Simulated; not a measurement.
Unnamed-code run on ScCd3 (P6_3/mmc, 8 atoms in the cell): self-consistent single point.

Method: LDA (PW92), PAW files made with PBE (plane waves; the unnamed code).

```
CELL_PARAMETERS angstrom
      6.29508     0.00000     0.00000
     -3.14754     5.45170     0.00000
      0.00000     0.00000     4.80242
ATOMIC_POSITIONS crystal
  Sc 0.33333 0.66667 0.25000
  Sc 0.66667 0.33333 0.75000
  Cd 0.83410 0.66820 0.25000
  Cd 0.16590 0.33180 0.75000
  Cd 0.16590 0.83410 0.75000
  Cd 0.83410 0.16590 0.25000
  Cd 0.33180 0.16590 0.25000
  Cd 0.66820 0.83410 0.75000
```

Reference input (self-consistent single point, DFT, PBEsol, plane waves, PAW files made with PBE): kpoints.mp_grid.grid = 4 4 5; hamiltonian.xc = pbesol; hamiltonian.pseudopotentials = {kind: paw} (an earlier, softer set of the program's PAW files); scf.occupations.method = fermi_dirac; scf.occupations.width = 0.136 eV. This run's input differs from it in these lines:

Unnamed-code input:
```diff
@@ -18,3 +18,3 @@
 hamiltonian:
-  xc: pbesol
+  xc: lda
   pseudopotentials: { paw: { folder: ./paw }, kind: paw }
```

The program printed (abridged):

```
SCF iter   1: F=—  HF=-52892.016006 eV  |F-HF|=—  |Δ(HF+E_count)|=         —  Δρ=7.34e-2  dr2=1.99e1  ethr=3.10e-3  ⟨swp⟩=5.1  Hψ=3117  notcnv=0  defer=4
all-band conjugate gradients solve this SCF's bands
preconditioner: auto → Kerker (q_TF=auto, 2.661 Å⁻¹)
SCF iter   2: F=—  HF=-52889.369581 eV  |F-HF|=—  |Δ(HF+E_count)|=    2.65e0  Δρ=3.51e-2  dr2=6.26e0  ethr=3.10e-3  ⟨swp⟩=2.2  Hψ=1820  notcnv=0  defer=16
   [... lines left out ...]
SCF iter   6: F=—  HF=-52888.026209 eV  |F-HF|=—  |Δ(HF+E_count)|=   3.24e-4  Δρ=2.62e-4  dr2=2.85e-4  ethr=1.21e-6  ⟨swp⟩=2.1  Hψ=1580  notcnv=0  defer=11
SCF iter   7: F=—  HF=-52888.026151 eV  |F-HF|=—  |Δ(HF+E_count)|=   5.81e-5  Δρ=5.82e-5  dr2=1.12e-5  ethr=2.01e-7  ⟨swp⟩=2.2  Hψ=1490  notcnv=0  defer=11
SCF iter   8: F=—  HF=-52888.026122 eV  |F-HF|=—  |Δ(HF+E_count)|=   2.93e-5  Δρ=1.62e-5  dr2=6.94e-7  ethr=7.90e-9  ⟨swp⟩=2.2  Hψ=1262  notcnv=0  defer=11
SCF iter   9: F=-52888.026122 eV  HF=-52888.026122 eV  |F-HF|=2.96e-8  |Δ(HF+E_count)|=   1.03e-7  Δρ=4.21e-6  dr2=4.47e-8  ethr=7.04e-11  ⟨swp⟩=8.7  Hψ=4046  notcnv=0
SCF 1 converged in 9 iterations: F = -52888.026122 eV  dr2 = 4.47e-8
Free energy (F): -52888.026122 eV
Internal energy: -52887.719882 eV  (E = F + TS)
E sigma→0 (E₀):  -52887.873002 eV
Entropy (-TS):   -0.306240 eV (-38.280 meV/atom)
Fermi energy:    14.080625 eV
--- Forces (eV/Å), atoms counted from 1 ---
  atom   1  Sc     0.00000000     0.00000000     0.00000000
  atom   2  Sc     0.00000000     0.00000000     0.00000000
  atom   3  Cd     0.00000000    -0.02984395     0.00000000
  atom   4  Cd     0.00000000     0.02984395     0.00000000
  atom   5  Cd     0.02584562    -0.01492198     0.00000000
  atom   6  Cd    -0.02584562     0.01492198     0.00000000
  atom   7  Cd     0.02584562     0.01492198     0.00000000
  atom   8  Cd    -0.02584562    -0.01492198     0.00000000
--- Stress (GPa, compression-positive) ---
       -3.817132      -0.000000       0.000000
        0.000000      -3.817132       0.000000
        0.000000       0.000000      -3.511770
  P = ⅓ Tr σ = -3.7153 GPa (-37.153 kbar)
  The stress holds the Pulay correction. Without it, at fixed plane waves, as pw.x and ABINIT print it: P = -3.7301 GPa
```

The run converged in 9 iterations. Against the reference run the pressure goes from -0.50 to -3.72 GPa and the largest force goes from 0.026 to 0.030 eV/Å.

The starting cell comes from a database of computed structures (which also holds hypothetical and non-ambient phases and stackings), without a prior relaxation at this level. Its lattice was rescaled by a random factor within 2.5 % of one. With a pressure of about -4 GPa the cell is away from its equilibrium volume at this level. The unnamed code's pressure includes its estimate of the finite-basis (Pulay) stress.
